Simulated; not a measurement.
**Unnamed-code run on Co (P-3m1, 2 atoms in the cell): self-consistent single point**

Method: LDA (PW92), default PAW files made with PBE (plane waves; the unnamed code).

Input as run:

Unnamed-code input:
```yaml
# Co
crystal:
  lattice:
    - [1.261275, -2.184592, 0.000000]
    - [1.261275, 2.184592, 0.000000]
    - [0.000000, 0.000000, 4.090350]
  atoms:
    - { symbol: Co, position_ang: [1.261275, 0.728199, 1.072588], spin: 2.0 }
    - { symbol: Co, position_ang: [1.261275, -0.728199, 3.067762], spin: 2.0 }
basis:
  ecutwfc: 420.0
kpoints:
  mp_grid: { grid: [13, 13, 7] }
hamiltonian:
  xc: lda
  pseudopotentials: { kind: paw }
magnetization:
  spin_polarized: true
scf:
  occupations: { method: fermi_dirac, width: 0.1 }
output:
  forces: true
  eigenvalues: true
  stress: true
```

Log, with long lists cut:

```
WARN the atoms were moved onto the symmetric positions of the space group found under crystal.symmetry.tolerance 1.0e-5 (fractional …
Pseudopotentials: kind: paw
Pseudopotential: Co, paw, valence charge 17
Crystal: 2 atoms, lattice volume = 22.541 Å³
Basis set: ecut = 420 eV, 451 PW (Γ)
Bands: 23, of which v1, the nominal top of the filled ones, is band 17 counted from 1 (16 counted from 0)
Symmetry: 12 space group operations
Space group: P-3m1 (ITA 164), of the structure as read, at distance tolerance 2.8e-5 Å
Magnetic group: BNS 164.85 (UNI 1315), of the structure as read, at distance tolerance 2.8e-5 Å
k-points: 126 of 1183
PAW frozen core: Co, regenerated for the run's functional, and the local potential with it
Initial density: superposition of atomic densities (chi_scale 0.1, normalization cell)
Starting moments: Σ|m| = 4 μB on 2 of 2 sites
Initial wavefunctions: pseudopotential atomic-orbital guess
Eigensolver: davidson
Functional: x = slater, c = lda
SCF iter   1: F=—  HF=-10124.920533 eV  |F-HF|=—  |Δ(HF+E_count)|=         —  Δρ=7.49e-2 (↑7.49e-2 ↓7.41e-2)  dr2=2.70e0  dr2_m=4.45e-2  M=3.354 μB ∫|m|=3.477 μB  β_m=0.30  ethr=3.10e-3  ⟨swp⟩=5.1  Hψ=21343  notcnv=0
Mixer restart at iter 1: flushing history
all-band conjugate gradients solve this SCF's bands
preconditioner: auto → none
SCF iter   2: F=—  HF=-10124.038484 eV  |F-HF|=—  |Δ(HF+E_count)|=   8.82e-1  Δρ=2.54e-2 (↑1.27e-2 ↓2.54e-2)  dr2=1.72e-1  dr2_m=3.16e-2  M=3.409 μB ∫|m|=3.563 μB  β_m=0.34  ethr=3.10e-3  ⟨swp⟩=2.4  Hψ=11079  notcnv=0  defer=18
SCF iter   3: F=—  HF=-10124.533967 eV  |F-HF|=—  |Δ(HF+E_count)|=   4.95e-1  Δρ=1.25e-2 (↑1.25e-2 ↓8.45e-3)  dr2=1.92e-2  dr2_m=1.15e-2  M=3.347 μB ∫|m|=3.529 μB  β_m=0.48  ethr=5.07e-4  ⟨swp⟩=2.2  Hψ=8111  notcnv=0  defer=18
SCF iter   4: F=—  HF=-10125.056024 eV  |F-HF|=—  |Δ(HF+E_count)|=   5.22e-1  Δρ=1.19e-2 (↑1.14e-2 ↓1.19e-2)  dr2=6.10e-2  dr2_m=3.76e-3  M=3.277 μB ∫|m|=3.486 μB  β_m=0.74  ethr=5.65e-5  ⟨swp⟩=2.3  Hψ=10323  notcnv=0  defer=18
SCF iter   5: F=—  HF=-10125.323844 eV  |F-HF|=—  |Δ(HF+E_count)|=   2.68e-1  Δρ=8.27e-3 (↑7.72e-3 ↓8.27e-3)  dr2=5.02e-2  dr2_m=4.09e-4  M=3.226 μB ∫|m|=3.455 μB  β_m=0.60  ethr=5.65e-5  ⟨swp⟩=2.0  Hψ=11961  notcnv=0  defer=18
SCF iter   6: F=—  HF=-10125.343062 eV  |F-HF|=—  |Δ(HF+E_count)|=   1.92e-2  Δρ=1.72e-3 (↑1.72e-3 ↓1.69e-3)  dr2=1.82e-3  dr2_m=5.50e-5  M=3.210 μB ∫|m|=3.444 μB  β_m=0.80  ethr=5.65e-5  ⟨swp⟩=2.0  Hψ=10394  notcnv=0  defer=19
SCF iter   7: F=—  HF=-10125.348421 eV  |F-HF|=—  |Δ(HF+E_count)|=   5.36e-3  Δρ=8.24e-4 (↑8.24e-4 ↓8.14e-4)  dr2=2.67e-4  dr2_m=6.56e-7  M=3.201 μB ∫|m|=3.438 μB  β_m=0.83  ethr=5.34e-6  ⟨swp⟩=2.0  Hψ=10559  notcnv=0  defer=19
SCF iter   8: F=—  HF=-10125.348365 eV  |F-HF|=—  |Δ(HF+E_count)|=   5.67e-5  Δρ=2.14e-4 (↑2.14e-4 ↓1.09e-4)  dr2=1.07e-5  dr2_m=6.75e-7  M=3.201 μB ∫|m|=3.438 μB  β_m=0.86  ethr=7.86e-7  ⟨swp⟩=1.5  Hψ=7190  notcnv=0  defer=19
SCF iter   9: F=—  HF=-10125.348362 eV  |F-HF|=—  |Δ(HF+E_count)|=   2.40e-6  Δρ=7.18e-5 (↑7.18e-5 ↓1.56e-5)  dr2=9.33e-7  dr2_m=1.84e-7  M=3.200 μB ∫|m|=3.438 μB  β_m=0.93  ethr=3.15e-8  ⟨swp⟩=1.4  Hψ=7491  notcnv=0  defer=19
SCF iter  10: F=—  HF=-10125.348362 eV  |F-HF|=—  |Δ(HF+E_count)|=   2.44e-7  Δρ=1.70e-5 (↑1.70e-5 ↓1.15e-5)  dr2=8.34e-8  dr2_m=2.30e-9  M=3.200 μB ∫|m|=3.438 μB  β_m=0.88  ethr=2.74e-9  ⟨swp⟩=2.1  Hψ=8260  notcnv=0  defer=19
SCF iter  11: F=-10125.348362 eV  HF=-10125.348362 eV  |F-HF|=1.98e-9  |Δ(HF+E_count)|=   1.74e-8  Δρ=2.42e-6 (↑2.42e-6 ↓1.94e-6)  dr2=2.13e-9  dr2_m=5.90e-11  M=3.200 μB ∫|m|=3.438 μB  ethr=2.45e-10  ⟨swp⟩=1.8  Hψ=17640  notcnv=0
SCF 1 converged in 11 iterations: F = -10125.348362 eV  dr2 = 2.13e-9
SCF converged after 11 iterations
Magnetization: 3.2005 μB (18.6002 up, 15.3998 down)
Absolute magnetization: 3.4388 μB (∫|ρ↑−ρ↓|, with the PAW one-centre terms)
Spin contamination: 0.0415 ħ² per cell (⟨S²⟩ above its minimum at these occupations)
Per-site moments (μB) at R_I (Å): [(1.6559166111491657, 1.0189505737582574), (1.6559166111491654, 1.0189505737582574)]
Free energy (F): -10125.348362 eV
Harris-Foulkes:  -10125.348362 eV  (|F-HF|=1.98e-9)
Internal energy: -10125.284724 eV  (E = F + TS)
E sigma→0 (E₀):  -10125.316543 eV
Entropy (-TS):   -0.063638 eV (-31.819 meV/atom)
Fermi energy:    17.398688 eV
--- Per-component energies (eV) ---
  E_band       = -520.738839
  E_kinetic    = 905.243329
  E_local      = -5787.136236  (includes V_loc(G=0)·N_el)
  E_nonlocal   = 918.644548
  E_hartree    = 2413.436808
  E_xc         = -314.097743
  E_vxc        = -407.745114  (∫ρ·V_xc dr)
  E_paw        = -2904.146854  (= ΣΔE_a)
  E_vpaw       = -976.623583  (= ΣTr[D̂ρ^β])
  E_aug_tail   = 0.000064  (compensation charges beyond the density's cutoff)
  E_ewald      = -5358.065140
  E_core_change = 0.836501  (= ΣΔE_core)
  E_smearing   = -0.063638  (= −TS)
  E_closure    = -0.000000  (closes the sum)
  Σ components = -10125.348362   (vs F -10125.348362, Δ=0.00e0)
--- Forces (eV/Å), atoms counted from 1 ---
  atom   1  Co     0.00000000    -0.00000000    -0.20184119
  atom   2  Co     0.00000000     0.00000000     0.20184119
  max |Σ_I F_I| component: 2.78e-17 eV/Å
--- Stress (GPa, compression-positive) ---
      -23.789673       0.000000       0.000000
        0.000000     -23.789673      -0.000000
        0.000000      -0.000000     -24.103292
  P = ⅓ Tr σ = -23.8942 GPa (-238.942 kbar)
  The stress holds the Pulay correction. Without it, at fixed plane waves, as pw.x and ABINIT print it: P = -24.1866 GPa
--- Band table (eV; the first three rows and the last of 252) ---
  k-point 0 ↑: bands = ["-77.7476", "-77.6970", "-41.5314", "-41.2779", "-41.2779", "-41.2342", "-41.2342", "-41.2338", "8.5796", "12.4168", "14.9060", "14.9380", "14.9380", "15.2299", "15.2299", "15.5975", "15.5975", "16.6541", "16.6541", [...]
  k-point 1 ↑: bands = ["-77.7452", "-77.6994", "-41.5172", "-41.2759", "-41.2759", "-41.2484", "-41.2362", "-41.2362", "8.7787", "12.3598", "14.8539", "14.8903", "14.8903", "15.1809", "15.1809", "15.7116", "15.7116", "16.4832", "16.6425", [...]
  k-point 2 ↑: bands = ["-77.7386", "-77.7061", "-41.4777", "-41.2888", "-41.2702", "-41.2702", "-41.2419", "-41.2419", "9.3583", "12.0597", "14.7130", "14.8324", "14.8324", "15.0591", "15.0591", "15.3148", "15.9587", "15.9587", "16.5871", [...]
  k-point 125 ↓: bands = ["-75.7402", "-75.7387", "-39.5957", "-39.5933", "-39.5333", "-39.5066", "-39.4021", "-39.3965", "14.6468", "14.7503", "15.1030", "15.2833", "15.7320", "15.8478", "17.0772", "17.4032", "18.3910", "18.4787", "22.7265", [...]
```

The run converged in 11 iterations.

The starting cell has typed, rounded lattice constants, without a prior relaxation at this level. Its lattice was rescaled by up to half a per cent. One atom was moved a little off its site on purpose. The magnetic order is the one reached from the typed start; others were not searched systematically. With a pressure of about -24 GPa the cell is away from its equilibrium volume at this level. The unnamed code's pressure includes its estimate of the finite-basis (Pulay) stress.
